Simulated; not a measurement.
**GaAs, alloy series**

Base system: GaAs in the zinc blende structure (space group F-43m, No. 216).

```yaml
crystal:
  lattice:
    - [0.00000, 2.83335, 2.83335]
    - [2.83335, 0.00000, 2.83335]
    - [2.83335, 2.83335, 0.00000]
  atoms:
    - { symbol: As, position: [0.75000, 0.75000, 0.75000] }
    - { symbol: Ga, position: [0.00000, 0.00000, 0.00000] }
```

The other end (x = 1) is AlAs in the zinc blende structure (space group F-43m, No. 216): 22.88 Å³/atom, gap 1.82 eV.

Al replaces a fraction x of Ga; each row is one arrangement (x, atoms in the cell, starting space group or random), fully relaxed.

Levels (PAW): r2SCAN (500 eV, without spin-orbit coupling); HSE06 (420 eV, scalar-relativistic without spin-orbit coupling).

Band gaps by level, all at the geometries relaxed with r2SCAN:

| case | r2SCAN | HSE06 |
|---|---|---|
| base | 0.96 eV | 1.36 eV |
| x(Al) = 0.25, 8 atoms, I-42m | 1.34 eV | ? |
| x(Al) = 0.25, 8 atoms, Cm | 1.22 eV | ? |
| x(Al) = 0.25, 8 atoms, Pmm2 | 1.31 eV | 1.68 eV |
| x(Al) = 0.5, 8 atoms, P-4m2 | 1.63 eV | 1.97 eV |
| x(Al) = 0.5, 4 atoms, R3m | 1.34 eV | 1.72 eV |
| x(Al) = 0.5, 8 atoms, Pmn2_1 | 1.73 eV | 2.06 eV |
| x(Al) = 0.667, 6 atoms, Imm2 | 1.80 eV | 2.08 eV |

Complete the table.


- x(Al) = 0.25, 8 atoms, I-42m, HSE06: 1.70 eV
- x(Al) = 0.25, 8 atoms, Cm, HSE06: 1.60 eV

Single points use the geometry relaxed with r2SCAN. HSE06 gaps are upper bounds (no full band path). Each cell is one ordered arrangement of few atoms, which overstates ordering effects compared with a random alloy. No phonon test of stability was made.
